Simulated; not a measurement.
Step 2 of the relaxation of B on the In site in zinc-blende InP, charge 0: positions (Å) and forces (eV/Å). The numbers are results of PBE, PAW (plane waves to 420 eV), not measurements. 2×2×2 shifted k-points, no spin polarisation. The relaxation began from host sites, with small random moves. Other starts of this defect can end lower.

```
64
Lattice="11.9200 0.0000 0.0000 0.0000 0.0000 -11.9200 0.0000 11.9200 0.0000" Properties=species:S:1:pos:R:3:forces:R:3 pbc="T T T"
B      0.0303     0.0126    -0.0153   -0.0519   -0.0338    0.0132
In    -0.0044     2.9570    -2.9547   -0.0015   -0.1481    0.1493
In     2.9592     2.9596     0.0029   -0.1347   -0.1426   -0.0195
In     2.9615     0.0040    -2.9602   -0.1328    0.0268    0.1411
P      1.4887     4.4691    -1.4872    0.0210    0.0338   -0.0233
P      1.4918     1.4936    -4.4685   -0.0116   -0.0022   -0.0229
P      4.4723     1.4926    -1.4885    0.0192   -0.0184    0.0120
P      4.4734     4.4715    -4.4718    0.0056   -0.0096    0.0146
In     0.0016     5.9609     0.0029   -0.0049   -0.0025   -0.0005
In     0.0024     8.9588    -2.9566   -0.0150    0.1661    0.1502
In     2.9517     8.9681    -0.0044   -0.1460    0.1591    0.0089
In     2.9849     5.9578    -2.9763   -0.0382   -0.0218    0.0078
P      1.3586    10.5780    -1.3685   -0.7363    0.6800    0.7951
P      1.4907     7.4553    -4.4623    0.0103    0.0601    0.0782
P      4.4622     7.4599    -1.4858   -0.0657    0.0630   -0.0121
P      4.4609    10.4322    -4.4623   -0.0584   -0.0221    0.0649
In     0.0012     0.0003    -5.9559    0.0037    0.0233   -0.0180
In     0.0100     2.9541    -8.9641   -0.0066   -0.1614   -0.1722
In     2.9833     2.9769    -5.9570   -0.0245    0.0120    0.0151
In     2.9572    -0.0059    -8.9596   -0.1502    0.0087   -0.1597
P      1.4938     4.4621    -7.4570    0.0060   -0.0704   -0.0671
P      1.3659     1.3484   -10.5747   -0.7720   -0.7038   -0.6991
P      4.4607     1.4867    -7.4562   -0.0563    0.0041   -0.0832
P      4.4694     4.4626   -10.4314   -0.0771   -0.0731    0.0095
In     0.0004     5.9620    -5.9635    0.0234   -0.0133    0.0089
In    -0.0046     8.9590    -8.9679    0.0220    0.1328   -0.1200
In     2.9766     8.9421    -5.9589   -0.0134    0.0142   -0.0389
In     2.9859     5.9579    -8.9399   -0.0066    0.0298   -0.0087
P      1.4834    10.4298    -7.4508    0.0214   -0.0297    0.0327
P      1.4958     7.4477   -10.4285   -0.0113   -0.0114   -0.0026
P      4.4720     7.4516    -7.4470   -0.0025   -0.0098    0.0050
P      4.4686    10.4276   -10.4275    0.0453   -0.0079   -0.0079
In     5.9611     0.0001     0.0047   -0.0001   -0.0013   -0.0103
In     5.9577     2.9786    -2.9743    0.0074    0.0108   -0.0170
In     8.9656     2.9576     0.0003    0.1083   -0.1224    0.0226
In     8.9560     0.0013    -2.9619    0.1474    0.0023    0.1451
P      7.4578     4.4660    -1.4862    0.0812   -0.0941   -0.0245
P      7.4520     1.4904    -4.4678    0.0833    0.0152    0.0750
P     10.5476     1.3627    -1.3600    0.8427   -0.7442    0.6909
P     10.4368     4.4646    -4.4661   -0.0328   -0.0805    0.0711
In     5.9647     5.9626    -0.0001   -0.0224    0.0076    0.0077
In     5.9595     8.9382    -2.9816    0.0093    0.0077    0.0103
In     8.9626     8.9685    -0.0021    0.1295    0.1054   -0.0007
In     8.9440     5.9580    -2.9801    0.0048    0.0250    0.0040
P      7.4467    10.4280    -1.4942   -0.0292    0.0206    0.0146
P      7.4499     7.4479    -4.4703    0.0161    0.0039   -0.0011
P     10.4289     7.4490    -1.4884    0.0087   -0.0202   -0.0056
P     10.4332    10.4327    -4.4676   -0.0145   -0.0180   -0.0084
In     5.9580    -0.0052    -5.9621   -0.0006    0.0257    0.0091
In     5.9627     2.9781    -8.9367    0.0117   -0.0114   -0.0130
In     8.9435     2.9800    -5.9638    0.0143   -0.0180   -0.0086
In     8.9691    -0.0055    -8.9670    0.1546   -0.0050   -0.1379
P      7.4541     4.4718    -7.4525   -0.0066    0.0025    0.0051
P      7.4521     1.4913   -10.4256   -0.0171   -0.0127   -0.0139
P     10.4352     1.4901    -7.4526   -0.0144   -0.0102    0.0310
P     10.4333     4.4672   -10.4278    0.0004    0.0427    0.0085
In     5.9641     5.9580    -5.9622   -0.0064    0.0122   -0.0020
In     5.9622     8.9413    -8.9371   -0.0283    0.0161   -0.0113
In     8.9443     8.9442    -5.9541   -0.0070   -0.0008    0.0129
In     8.9447     5.9641    -8.9425    0.0057   -0.0304   -0.0150
P      7.4593    10.4328    -7.4533    0.0831   -0.0179   -0.0934
P      7.4559     7.4603   -10.4310    0.0998    0.0706    0.0013
P     10.4319     7.4581    -7.4527   -0.0143    0.0775   -0.0918
P     10.5642    10.5477   -10.5653    0.7248    0.8095   -0.7055
```

The cell's energy here lies 0.92 eV above the relaxed end, reached after 6 steps.
